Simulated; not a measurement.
Step 4 of the relaxation of C on the As site in zinc-blende GaAs, charge −1: positions (Å) and forces (eV/Å). All values below come from PBE, PAW (plane waves to 420 eV). 2×2×2 shifted k-points, no spin polarisation. The relaxation began from host sites, with small random moves. Other starts of this defect can end lower.

```
64
Lattice="11.4913 0.0000 0.0000 0.0000 0.0000 -11.4913 0.0000 11.4913 0.0000" Properties=species:S:1:pos:R:3:forces:R:3 pbc="T T T"
Ga    -0.0003     0.0252    -0.0044    0.0131    0.0128    0.0087
Ga     0.2509     3.1265    -2.6203   -0.1453   -0.1745   -0.1647
Ga     2.6287     3.1192    -0.2502    0.0902   -0.1206    0.1488
Ga     2.8721     0.0251    -2.8664   -0.0171    0.0089   -0.0134
C      1.4341     4.3086    -1.4337    0.0166    0.0084    0.0420
As     1.4152     1.5056    -4.2395    0.0505    0.0218    0.0328
As     4.2440     1.5023    -1.4099   -0.0276    0.0291   -0.0708
As     4.2415     4.3325    -4.2368   -0.0299   -0.0634    0.0137
Ga     0.2436     5.4988    -0.2465   -0.1070    0.1214    0.1170
Ga     0.0020     8.5955    -2.8679    0.0042   -0.0167   -0.0081
Ga     2.8723     8.5920    -0.0026   -0.0117   -0.0113    0.0103
Ga     2.6214     5.4920    -2.6185    0.1281    0.1586   -0.1706
As     1.4378    10.0541    -1.4342   -0.0109    0.0082   -0.0012
As     1.4581     7.1131    -4.2376   -0.0551   -0.0291    0.0142
As     4.2378     7.1103    -1.4616   -0.0058   -0.0053    0.0769
As     4.2996    10.0553    -4.2980    0.0220   -0.0026   -0.0077
Ga     0.0057     0.0321    -5.7118   -0.0066   -0.0063   -0.0077
Ga     0.0011     2.8772    -8.6429    0.0121   -0.0141   -0.0104
Ga     2.8724     2.8765    -5.7198   -0.0108   -0.0023    0.0128
Ga     2.8653     0.0302    -8.6483   -0.0093   -0.0009    0.0061
As     1.4350     4.3089    -7.1802    0.0043    0.0018    0.0050
As     1.4579     1.5044   -10.1236   -0.0512    0.0195   -0.0137
As     4.3001     1.4444    -7.1799    0.0193   -0.0071   -0.0054
As     4.2406     4.2867   -10.1232   -0.0135    0.0534   -0.0144
Ga    -0.0008     5.7419    -5.7186    0.0178    0.0066    0.0160
Ga     0.0075     8.5860    -8.6496    0.0010    0.0135    0.0117
Ga     2.8663     8.5866    -5.7121   -0.0051    0.0002   -0.0104
Ga     2.8699     5.7416    -8.6412   -0.0032    0.0013   -0.0076
As     1.4349    10.0549    -7.1789    0.0074   -0.0065   -0.0090
As     1.4140     7.1113   -10.1227    0.0559   -0.0014   -0.0169
As     4.3014     7.1727    -7.1820    0.0046    0.0106    0.0052
As     4.3005    10.0541   -10.0626    0.0135   -0.0075    0.0086
Ga     5.7157     0.0303    -0.0056    0.0196   -0.0166    0.0189
Ga     5.7205     2.8756    -2.8662    0.0007   -0.0072   -0.0138
Ga     8.6435     2.8763    -0.0018    0.0046   -0.0031    0.0076
Ga     8.6498     0.0317    -2.8623   -0.0055   -0.0063   -0.0320
As     7.1817     4.3092    -1.4345   -0.0034   -0.0006    0.0037
As     7.1803     1.4446    -4.2982   -0.0036   -0.0116   -0.0077
As    10.1226     1.5084    -1.4606    0.0253    0.0051    0.0662
As    10.1217     4.2835    -4.2383    0.0281    0.0698    0.0161
Ga     5.7193     5.7438    -0.0038   -0.0015    0.0007    0.0136
Ga     5.7127     8.5857    -2.8619    0.0123    0.0137   -0.0274
Ga     8.6485     8.5877    -0.0053   -0.0042    0.0053    0.0191
Ga     8.6418     5.7401    -2.8694    0.0100    0.0123   -0.0008
As     7.1833    10.0542    -1.4360   -0.0175    0.0004    0.0138
As     7.1821     7.1727    -4.2977   -0.0037    0.0079   -0.0180
As    10.1193     7.1152    -1.4139    0.0324   -0.0267   -0.0518
As    10.0613    10.0528    -4.2998   -0.0054    0.0138   -0.0031
Ga     5.7426     0.0011    -5.7414    0.0003    0.0059    0.0024
Ga     5.7141     2.8807    -8.6490    0.0048   -0.0167    0.0081
Ga     8.6493     2.8792    -5.7116   -0.0128   -0.0199   -0.0172
Ga     8.6194     0.0011    -8.6193    0.0053    0.0065    0.0013
As     7.1817     4.3083    -7.1799    0.0000    0.0005    0.0034
As     7.1834     1.4452   -10.0623   -0.0010   -0.0096    0.0096
As    10.0625     1.4453    -7.1827   -0.0088   -0.0098    0.0068
As    10.1215     4.3340   -10.1213    0.0172   -0.0660   -0.0221
Ga     5.7139     5.7370    -5.7119    0.0115    0.0198   -0.0092
Ga     5.7436     8.6161    -8.6203   -0.0003   -0.0026    0.0019
Ga     8.6187     8.6147    -5.7425    0.0022    0.0010    0.0030
Ga     8.6492     5.7374    -8.6472   -0.0099    0.0202    0.0135
As     7.1813    10.0547    -7.1805   -0.0032   -0.0041   -0.0001
As     7.1810     7.1720   -10.0618   -0.0062    0.0147    0.0018
As    10.0638     7.1739    -7.1796   -0.0219    0.0034   -0.0055
As    10.0637    10.0562   -10.0616   -0.0160   -0.0066    0.0004
```

The cell's energy here lies 0.013 eV above the relaxed end, reached after 6 steps.
